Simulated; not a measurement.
**Response to strain in K2S**

Start from K2S in the anti-fluorite structure (space group Fm-3m, No. 225; a = 7.4620 Å).

Strains are applied to the cell and any free atomic positions relax.

Computed with PBE, without spin-orbit coupling.

```json
[
 {"case": "base", "band gap": "2.32 eV", "pressure": "0.01 GPa", "shortest interatomic distance": "3.231 Å"},
 {"case": "isotropic strain −2.00 %", "band gap": "2.48 eV", "pressure": "1.27 GPa", "shortest interatomic distance": "3.166 Å"},
 {"case": "isotropic strain −1.50 %", "band gap": "2.44 eV", "pressure": "0.92 GPa", "shortest interatomic distance": "3.183 Å"},
 {"case": "isotropic strain −1.00 %", "band gap": "2.40 eV", "pressure": "0.60 GPa", "shortest interatomic distance": "3.199 Å"},
 {"case": "isotropic strain −0.50 %", "band gap": "___", "pressure": "0.29 GPa", "shortest interatomic distance": "3.215 Å"},
 {"case": "isotropic strain +1.00 %", "band gap": "2.25 eV", "pressure": "-0.51 GPa", "shortest interatomic distance": "3.263 Å"},
 {"case": "isotropic strain +1.50 %", "band gap": "2.21 eV", "pressure": "-0.73 GPa", "shortest interatomic distance": "3.280 Å"},
 {"case": "isotropic strain +2.00 %", "band gap": "2.18 eV", "pressure": "-0.95 GPa", "shortest interatomic distance": "3.296 Å"},
 {"case": "isotropic strain +2.50 %", "band gap": "2.14 eV", "pressure": "___", "shortest interatomic distance": "3.312 Å"},
 {"case": "isotropic strain +3.00 %", "band gap": "2.10 eV", "pressure": "-1.33 GPa", "shortest interatomic distance": "3.328 Å"}
]
```

Problem. Fill in the withheld entries from the trend.

Solution. 
- isotropic strain −0.50 %, band gap: 2.36 eV
- isotropic strain +2.50 %, pressure: -1.15 GPa

Whether these cells are dynamically stable was not tested.
